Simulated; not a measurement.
Step 1 of the relaxation of N interstitial in NiAl (Pm-3m), charge 0: positions (Å) and forces (eV/Å). These are PBE, PAW (plane waves to 420 eV) values and carry that method's errors. 4×4×4 shifted k-points, no spin polarisation. The relaxation began from host sites. No random moves were made, so the site's symmetry is held. Other starts of this defect can end lower.

```
55
Lattice="8.6790 0.0000 0.0000 0.0000 8.6790 0.0000 0.0000 0.0000 8.6790" Properties=species:S:1:pos:R:3:forces:R:3 pbc="T T T"
Al     1.4465     1.4465     1.4465    7.6046    3.3710    0.0000
Ni     0.0000     0.0000     0.0000    0.0000   -3.2739   -6.9907
Al     1.4465     1.4465     4.3395    0.2033    0.0783    0.2693
Ni     0.0000     0.0000     2.8930    0.0000   -3.2739    6.9907
Al     1.4465     1.4465     7.2325    0.2033    0.0783   -0.2693
Ni     0.0000     0.0000     5.7860    0.0000   -0.0676    0.0000
Al     1.4465     4.3395     1.4465   -0.0050    0.0148    0.0000
Ni     0.0000     2.8930     0.0000    0.0000    0.7506   -0.4872
Al     1.4465     4.3395     4.3395   -0.0396   -0.0049    0.0046
Ni     0.0000     2.8930     2.8930    0.0000    0.7506    0.4872
Al     1.4465     4.3395     7.2325   -0.0396   -0.0049   -0.0046
Ni     0.0000     2.8930     5.7860    0.0000   -0.0221    0.0000
Al     1.4465     7.2325     1.4465    0.4784   -0.6086    0.0000
Ni     0.0000     5.7860     0.0000    0.0000    0.0706    0.0757
Al     1.4465     7.2325     4.3395    0.0560   -0.0664    0.0534
Ni     0.0000     5.7860     2.8930    0.0000    0.0706   -0.0757
Al     1.4465     7.2325     7.2325    0.0560   -0.0664   -0.0534
Ni     0.0000     5.7860     5.7860    0.0000   -0.1024    0.0000
Al     4.3395     1.4465     1.4465    0.0000   -0.0744    0.0000
Ni     2.8930     0.0000     0.0000    0.1499   -0.0336    0.0655
Al     4.3395     1.4465     4.3395    0.0000   -0.0068    0.0312
Ni     2.8930     0.0000     2.8930    0.1499   -0.0336   -0.0655
Al     4.3395     1.4465     7.2325    0.0000   -0.0068   -0.0312
Ni     2.8930     0.0000     5.7860    0.0366    0.0109    0.0000
Al     4.3395     4.3395     1.4465    0.0000    0.0216    0.0000
Ni     2.8930     2.8930     0.0000   -0.1181   -0.0678    0.0049
Al     4.3395     4.3395     4.3395    0.0000    0.0001    0.0104
Ni     2.8930     2.8930     2.8930   -0.1181   -0.0678   -0.0049
Al     4.3395     4.3395     7.2325    0.0000    0.0001   -0.0104
Ni     2.8930     2.8930     5.7860    0.0081    0.0153    0.0000
Al     4.3395     7.2325     1.4465    0.0000    0.0267    0.0000
Ni     2.8930     5.7860     0.0000    0.0179   -0.0203   -0.0198
Al     4.3395     7.2325     4.3395    0.0000    0.0017    0.0189
Ni     2.8930     5.7860     2.8930    0.0179   -0.0203    0.0198
Al     4.3395     7.2325     7.2325    0.0000    0.0017   -0.0189
Ni     2.8930     5.7860     5.7860    0.0107    0.0213    0.0000
Al     7.2325     1.4465     1.4465   -7.6046    3.3710    0.0000
Ni     5.7860     0.0000     0.0000   -0.1499   -0.0336    0.0655
Al     7.2325     1.4465     4.3395   -0.2033    0.0783    0.2693
Ni     5.7860     0.0000     2.8930   -0.1499   -0.0336   -0.0655
Al     7.2325     1.4465     7.2325   -0.2033    0.0783   -0.2693
Ni     5.7860     0.0000     5.7860   -0.0366    0.0109    0.0000
Al     7.2325     4.3395     1.4465    0.0050    0.0148    0.0000
Ni     5.7860     2.8930     0.0000    0.1181   -0.0678    0.0049
Al     7.2325     4.3395     4.3395    0.0396   -0.0049    0.0046
Ni     5.7860     2.8930     2.8930    0.1181   -0.0678   -0.0049
Al     7.2325     4.3395     7.2325    0.0396   -0.0049   -0.0046
Ni     5.7860     2.8930     5.7860   -0.0081    0.0153    0.0000
Al     7.2325     7.2325     1.4465   -0.4784   -0.6086    0.0000
Ni     5.7860     5.7860     0.0000   -0.0179   -0.0203   -0.0198
Al     7.2325     7.2325     4.3395   -0.0560   -0.0664    0.0534
Ni     5.7860     5.7860     2.8930   -0.0179   -0.0203    0.0198
Al     7.2325     7.2325     7.2325   -0.0560   -0.0664   -0.0534
Ni     5.7860     5.7860     5.7860   -0.0107    0.0213    0.0000
N      0.0000     0.7360     1.4465    0.0000   -0.0568    0.0000
```

The cell's energy here lies 3.79 eV above the relaxed end, reached after 9 steps.
